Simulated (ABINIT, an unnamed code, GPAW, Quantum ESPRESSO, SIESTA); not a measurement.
**Mo3Os (Pm-3n, 8 atoms in the cell) computed with different codes at matched settings**

Self-consistent single point.

```xyz
8
Lattice="4.9763 0.0000 0.0000 0.0000 4.9763 0.0000 0.0000 0.0000 4.9763" Properties=species:S:1:pos:R:3 pbc="T T T"
Mo     1.2441     0.0000     2.4881
Mo     3.7322     0.0000     2.4881
Mo     2.4881     3.7322     0.0000
Mo     2.4881     1.2441     0.0000
Mo     0.0000     2.4881     3.7322
Mo     0.0000     2.4881     1.2441
Os     0.0000     0.0000     0.0000
Os     2.4881     2.4881     2.4881
```

All programs got the same cell, k-point mesh and kind of occupations (in the unnamed code's words: kpoints.mp_grid.grid = 5 5 5; scf.occupations.method = gaussian; scf.occupations.width = 0.2 eV); potentials, basis and cutoffs are each program's usual ones.

```tsv
code	model	pressure (GPa)	k-points	cutoff
GPAW	LDA (Perdew-Wang 92), GPAW PAW datasets LDA (gpaw-data 1.0.1)	-12.29	10	550 eV
unnamed code	LDA (PW92), PAW files made with PBE	-10.73	10	420 eV
SIESTA	LDA PW92, numerical atomic orbitals TZP, PseudoDojo LDA standard norm-conserving potentials (rewritten from UPF to PSML)	-12.38	63	grid 350 Ry
Quantum ESPRESSO	LDA (PZ), GBRV 1.5 ultrasoft (LDA) pseudopotentials	-11.02	10	40 Ry
ABINIT	LDA (PW92), PAW (JTH v2.0 LDA PAW)	-10.68	10	544 eV
```

The spread over the programs that give each value: pressure within 1.70 GPa.

The starting cell comes from a database of computed structures (which also holds hypothetical and non-ambient phases and stackings), without a prior relaxation at this level. On the unnamed code's run: Spin-orbit coupling is off. Spin polarisation is off. In the base run, with a pressure of about -11 GPa the cell is away from its equilibrium volume at this level.

Task: Why do the programs differ, and what cannot be compared?

Result: Differences of this kind can come from the potentials, where these differ, and from what each basis and cutoff leave unconverged. The valence holds different numbers of electrons (GPAW 112, the unnamed code 116, SIESTA 116, Quantum ESPRESSO 116, ABINIT 100). The zero of total energies and Fermi levels follows the potentials and each program's conventions, so they are not compared here. SIESTA uses small atom-centred bases, whose incompleteness enters pressures, forces and empty levels differently from a plane-wave cutoff. The unnamed code's pressure is given at a fixed set of plane waves, as the other plane-wave codes print theirs. The same LDA comes in different parametrisations, which differ slightly. The programs reduce the same mesh by symmetry to different extents, which changes the work and not the result. In the pressure, GPAW (by 1.41) and SIESTA (by 1.50) lie more than 1 GPa from the median of the plane-wave programs.

Left out of this page: Elk and FLEUR (not drawn, or without a comparable value).

Keys are those of the unnamed code.
